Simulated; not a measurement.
## A self-consistent single point of MnTlF3 (Cm, 5 atoms in the cell) with the unnamed code

Method of the run: LDA (PW92), default PAW files made with PBE (plane waves; the unnamed code).

Input as run:

Unnamed-code input:
```yaml
crystal:
  lattice:
    - [2.980314, -2.980120, 0.000000]
    - [2.980314, 2.980120, 0.000000]
    - [-0.001846, 0.000000, 4.212522]
  atoms:
    - { symbol: Mn, position: [0.497774, 0.497774, 0.499959], spin: 4.0 }
    - { symbol: Tl, position: [0.995520, 0.995520, 0.990680] }
    - { symbol: F, position: [0.998080, 0.497520, 0.486420] }
    - { symbol: F, position: [0.497520, 0.998080, 0.486420] }
    - { symbol: F, position: [0.500780, 0.500780, 0.987670] }
basis:
  ecutwfc: 420.0 eV
kpoints:
  mp_grid: { grid: [5, 5, 5] }
hamiltonian:
  xc: lda
  pseudopotentials: { kind: paw }
magnetization:
  spin_polarized: true
scf:
  occupations: { method: fermi_dirac, width: 0.02 eV }
output:
  forces: true
  eigenvalues: true
  stress: true
```

Output, abridged:

```
WARN dft: RAYON_NUM_THREADS=1 ignored (pool sized by the plan → 1); use --threads N
Pseudopotentials: kind: paw
Pseudopotential: Mn, paw, valence charge 15
Pseudopotential: Tl, paw, valence charge 13
Pseudopotential: F, paw, valence charge 7
Crystal: 5 atoms, lattice volume = 74.829 Å³
Basis set: ecut = 420 eV, 1419 PW (Γ)
Bands: 32, of which v1, the nominal top of the filled ones, is band 25 counted from 1 (24 counted from 0)
Symmetry: 2 space group operations
Space group: Cm (ITA 8), of the structure as read, at distance tolerance 4.2e-5 Å
Magnetic group: BNS 8.32 (UNI 39), of the structure as read, at distance tolerance 4.2e-5 Å
k-points: 39 of 125 (time reversal used)
PAW frozen core: Mn, regenerated for the run's functional, and the local potential with it
PAW frozen core: Tl, regenerated for the run's functional, and the local potential with it
PAW frozen core: F, regenerated for the run's functional, and the local potential with it
Initial density: superposition of atomic densities (chi_scale 0.1, normalization cell, long waves kept (reshape's long-wave potential 0.06 eV rms))
Starting moments: Σ|m| = 4 μB on 1 of 5 sites
Initial wavefunctions: pseudopotential atomic-orbital guess
Eigensolver: davidson
Functional: x = slater, c = lda
SCF iter   1: F=—  HF=-17379.247501 eV  |F-HF|=—  |Δ(HF+E_count)|=         —  Δρ=1.55e-1 (↑1.48e-1 ↓1.55e-1)  dr2=6.09e1  dr2_m=2.20e-1  M=4.168 μB ∫|m|=4.168 μB  β_m=0.30  ethr=3.10e-3  ⟨swp⟩=6.0  Hψ=9618  notcnv=0
Mixer restart at iter 1: flushing history
all-band conjugate gradients solve this SCF's bands
preconditioner: auto → Kerker (q_TF=auto, 2.542 Å⁻¹)
spin=Collinear: Kerker preconditioning applied to the charge; magnetization (m = ρ↑ − ρ↓) channel mixes plain (no charge-response kernel on spin).
SCF iter   2: F=—  HF=-17372.181156 eV  |F-HF|=—  |Δ(HF+E_count)|=    7.07e0  Δρ=6.78e-2 (↑6.78e-2 ↓3.83e-2)  dr2=5.05e0  dr2_m=1.26e0  M=5.000 μB ∫|m|=5.001 μB  β_m=0.34  ethr=3.10e-3  ⟨swp⟩=3.8  Hψ=6198  notcnv=0  defer=114
preconditioner: auto → Resta (q_TF=auto, 2.542 Å⁻¹)
spin=Collinear: Resta preconditioning applied to the charge; magnetization (m = ρ↑ − ρ↓) channel mixes plain (no charge-response kernel on spin).
SCF iter   3: F=—  HF=-17371.021416 eV  |F-HF|=—  |Δ(HF+E_count)|=    1.16e0  Δρ=3.57e-2 (↑3.57e-2 ↓2.27e-2)  dr2=1.35e0  dr2_m=4.04e-1  M=5.000 μB ∫|m|=5.001 μB  β_m=0.55  ethr=3.10e-3  ⟨swp⟩=2.7  Hψ=5204  notcnv=0  defer=110
SCF iter   4: F=—  HF=-17370.470771 eV  |F-HF|=—  |Δ(HF+E_count)|=   5.51e-1  Δρ=8.21e-3 (↑6.67e-3 ↓8.21e-3)  dr2=9.21e-2  dr2_m=3.70e-3  M=5.000 μB ∫|m|=5.001 μB  β_m=0.68  ethr=2.75e-3  ⟨swp⟩=2.5  Hψ=4884  notcnv=0  defer=110
SCF iter   5: F=—  HF=-17370.472652 eV  |F-HF|=—  |Δ(HF+E_count)|=   1.88e-3  Δρ=3.83e-3 (↑2.39e-3 ↓3.83e-3)  dr2=1.81e-2  dr2_m=1.70e-3  M=5.000 μB ∫|m|=5.001 μB  β_m=0.74  ethr=1.88e-4  ⟨swp⟩=2.5  Hψ=5155  notcnv=0  defer=110
SCF iter   6: F=—  HF=-17370.470343 eV  |F-HF|=—  |Δ(HF+E_count)|=   2.31e-3  Δρ=1.37e-3 (↑1.20e-3 ↓1.37e-3)  dr2=4.78e-3  dr2_m=5.29e-5  M=5.000 μB ∫|m|=5.001 μB  β_m=0.73  ethr=3.70e-5  ⟨swp⟩=2.3  Hψ=4624  notcnv=0  defer=110
SCF iter   7: F=—  HF=-17370.469085 eV  |F-HF|=—  |Δ(HF+E_count)|=   1.26e-3  Δρ=6.50e-4 (↑6.50e-4 ↓6.26e-4)  dr2=3.78e-4  dr2_m=2.16e-4  M=5.000 μB ∫|m|=5.001 μB  β_m=0.83  ethr=9.76e-6  ⟨swp⟩=2.0  Hψ=4867  notcnv=0  defer=110
SCF iter   8: F=—  HF=-17370.468983 eV  |F-HF|=—  |Δ(HF+E_count)|=   1.02e-4  Δρ=2.17e-4 (↑2.13e-4 ↓2.17e-4)  dr2=6.48e-5  dr2_m=1.58e-5  M=5.000 μB ∫|m|=5.001 μB  β_m=0.86  ethr=7.71e-7  ⟨swp⟩=2.1  Hψ=3666  notcnv=0  defer=110
SCF iter   9: F=—  HF=-17370.468972 eV  |F-HF|=—  |Δ(HF+E_count)|=   1.06e-5  Δρ=1.46e-4 (↑1.34e-4 ↓1.46e-4)  dr2=3.57e-5  dr2_m=5.69e-7  M=5.000 μB ∫|m|=5.001 μB  β_m=0.69  ethr=1.32e-7  ⟨swp⟩=2.0  Hψ=4051  notcnv=0  defer=110
SCF iter  10: F=—  HF=-17370.468963 eV  |F-HF|=—  |Δ(HF+E_count)|=   9.49e-6  Δρ=2.23e-5 (↑2.09e-5 ↓2.23e-5)  dr2=6.48e-7  dr2_m=1.75e-7  M=5.000 μB ∫|m|=5.001 μB  β_m=0.85  ethr=7.28e-8  ⟨swp⟩=2.0  Hψ=4043  notcnv=0  defer=110
SCF iter  11: F=—  HF=-17370.468963 eV  |F-HF|=—  |Δ(HF+E_count)|=   1.67e-7  Δρ=1.38e-5 (↑1.38e-5 ↓1.10e-5)  dr2=2.99e-7  dr2_m=2.06e-9  M=5.000 μB ∫|m|=5.001 μB  β_m=0.76  ethr=1.32e-9  ⟨swp⟩=2.3  Hψ=4347  notcnv=0  defer=110
SCF iter  12: F=-17370.468963 eV  HF=-17370.468963 eV  |F-HF|=1.56e-8  |Δ(HF+E_count)|=   7.20e-8  Δρ=3.64e-6 (↑3.64e-6 ↓3.64e-6)  dr2=2.81e-8  dr2_m=6.72e-10  M=5.000 μB ∫|m|=5.001 μB  ethr=2.04e-10  ⟨swp⟩=8.3  Hψ=11339  notcnv=0
SCF 1 converged in 12 iterations: F = -17370.468963 eV  dr2 = 2.81e-8
SCF converged after 12 iterations
Magnetization: 5.0000 μB (27.0000 up, 22.0000 down)
Absolute magnetization: 5.0008 μB (∫|ρ↑−ρ↓|, with the PAW one-centre terms)
Spin contamination: 0.0031 ħ² per cell (⟨S²⟩ above its minimum at these occupations)
Per-site moments (μB) at R_I (Å): [(4.082246855040627, 0.8475075646432125), (0.0011088865094032072, 1.2164554048813647), (0.0832550890893902, 0.8690536566022699), (0.08325508908939157, 0.8690536566022699), (0.08242173119875625, 0.8475075646432125)]
Free energy (F): -17370.468963 eV
Harris-Foulkes:  -17370.468963 eV  (|F-HF|=1.56e-8)
Internal energy: -17370.468963 eV  (E = F + TS)
E sigma→0 (E₀):  -17370.468963 eV
Fermi energy:    8.855524 eV
--- Per-component energies (eV) ---
  E_band       = -415.061459
  E_kinetic    = 1243.194188
  E_local      = -5056.012252  (includes V_loc(G=0)·N_el)
  E_nonlocal   = 809.326961
  E_hartree    = 1978.115589
  E_xc         = -571.428728
  E_vxc        = -585.300866  (∫ρ·V_xc dr)
  E_paw        = -11678.417994  (= ΣΔE_a)
  E_vpaw       = -782.508364  (= ΣTr[D̂ρ^β])
  E_aug_tail   = 0.006003  (compensation charges beyond the density's cutoff)
  E_ewald      = -4095.834878
  E_core_change = 0.582147  (= ΣΔE_core)
  E_smearing   = -0.000000  (= −TS)
  E_closure    = -0.000000  (closes the sum)
  Σ components = -17370.468963   (vs F -17370.468963, Δ=0.00e0)
--- Forces (eV/Å), atoms counted from 1 ---
  atom   1  Mn    -0.00462932     0.00000000    -0.26139760
  atom   2  Tl     0.00569854     0.00000000     0.04480800
  atom   3  F      0.00467171     0.00230008     0.00737451
  atom   4  F      0.00467171    -0.00230008     0.00737451
  atom   5  F     -0.01041529     0.00000000     0.20183615
  max |Σ_I F_I| component: 4.43e-6 eV/Å
--- Stress (GPa, compression-positive) ---
       -3.958262       0.000000       0.020188
        0.000000      -3.959444       0.000000
        0.020188       0.000000      -3.691892
  P = ⅓ Tr σ = -3.8699 GPa (-38.699 kbar)
  The stress holds the Pulay correction. Without it, at fixed plane waves, as pw.x and ABINIT print it: P = -4.5647 GPa
--- Band table (eV; the first three rows and the last of 78) ---
  k-point 0 ↑: bands = ["-72.3411", "-41.4650", "-41.4650", "-41.4648", "-15.8322", "-15.3585", "-15.3432", "-3.0779", "-3.0776", "-3.0098", "-3.0091", "-3.0090", "1.2814", "1.2886", "1.2890", "2.2610", "3.0444", "3.0445", "3.0593", "3.0672", [...]
  k-point 1 ↑: bands = ["-72.3411", "-41.4657", "-41.4650", "-41.4649", "-15.7801", "-15.3767", "-15.3407", "-3.0974", "-3.0480", "-3.0385", "-3.0384", "-3.0081", "0.9527", "1.3951", "1.3960", "1.7116", "2.8293", "2.8300", "3.0548", "3.1203", [...]
  k-point 2 ↑: bands = ["-72.3411", "-41.4670", "-41.4649", "-41.4649", "-15.6768", "-15.4247", "-15.3368", "-3.1289", "-3.0848", "-3.0847", "-3.0054", "-3.0000", "0.6757", "0.9683", "1.6313", "1.6314", "2.4476", "2.4477", "3.0479", "3.1925", [...]
  k-point 38 ↓: bands = ["-67.5247", "-36.7857", "-36.7851", "-36.7851", "-15.2742", "-15.2309", "-15.2193", "-3.0361", "-3.0318", "-3.0313", "-2.9718", "-2.9712", "0.5858", "1.2718", "1.6676", "1.6767", "1.9706", "1.9897", "3.6448", "3.6497", [...]
```

The run converged in 12 iterations.

The starting cell comes from a database of computed structures (which also holds hypothetical and non-ambient phases and stackings), without a prior relaxation at this level. Its lattice was rescaled by up to half a per cent. One atom was moved a little off its site on purpose. Spin-orbit coupling is off. With one magnetic atom in the cell only a parallel order is possible. With a pressure of about -4 GPa the cell is away from its equilibrium volume at this level. The unnamed code's pressure includes its estimate of the finite-basis (Pulay) stress. Without the estimate this run gives -4.56 GPa. Another mesh or the band path of this cell gives a smaller gap than this run's mesh, so a gap read from these bands is not converged in the mesh.
